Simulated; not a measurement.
# K2Te, response to strain

Start from K2Te in the anti-fluorite structure (space group Fm-3m, No. 225; a = 8.091 Å). Axes: x, y, z lie along the cube axes.

Strains are applied to the cell and any free atomic positions relax; under biaxial strain the out-of-plane vector relaxes too.

Calculations: Kohn–Sham DFT with the PBEsol functional, run with PAW and 420 eV plane waves, no SOC.

Notes on the quantities. energy relative to the base: free energy F.

```csv
"biaxial strain, plane normal [001], relaxed out of plane (%)",energy relative to the base (meV/atom)
0,0.0
0.5,0.2
1,?
1.5,1.6
2,2.8
2.5,4.4
3,6.3
```

Problem. Fit ΔE = Aε² + Bε³ (ε in %) to the rows shown and predict the withheld row.

Solution. Least squares on the printed values gives A = 0.714 and B = -0.0046 meV/atom (largest residual 0.0 meV/atom); this predicts 0.7 meV/atom, and the run gives 0.7 meV/atom, in agreement.

Whether these cells are dynamically stable was not tested.
